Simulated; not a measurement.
Effect of tensor shear ε_xy = −1.09 % on Cs

Take Cs in the bcc (W type) structure (space group Im-3m, No. 229; a = 6.1570 Å; relaxed with 0.1 eV smearing) as the base. Axes: x, y, z lie along the cube axes.

Modification: a pure shear with ε_xy = ε_yx = -0.0109; the atoms relax in the strained cell.

All numbers come from an electronic-structure code, PBE, PAW, cutoff 420 eV, spin-orbit coupling left out. Settings: 15×15×15 k-points, 0.1 eV Fermi–Dirac smearing.

The volume per atom stays essentially unchanged (116.70 Å³ against 116.69 Å³) and the space group goes from Im-3m (No. 229) to Fmmm (No. 69). The energy stays essentially unchanged and the pressure (mean of the normal stresses, compression positive) stays 0.0 GPa. The band gap remains zero and the stress (xx, yy, zz, yz, xz, xy; compression positive) is (0.0, 0.0, 0.0, 0.0, 0.0, 0.0) GPa.

Final structure:

```
Cs
1.0
   -3.11204     3.11204     3.07849
    3.11204    -3.11204     3.07849
    3.04493     3.04493    -3.07849
Cs
1
Cartesian
  0.00000   0.00000   0.00000
```

Cost of the whole job for the changed cell (relaxation, final SCF and bands): about 100 core-seconds (a rough figure).

Stability against distortions was not tested. All final runs are without spin polarisation.
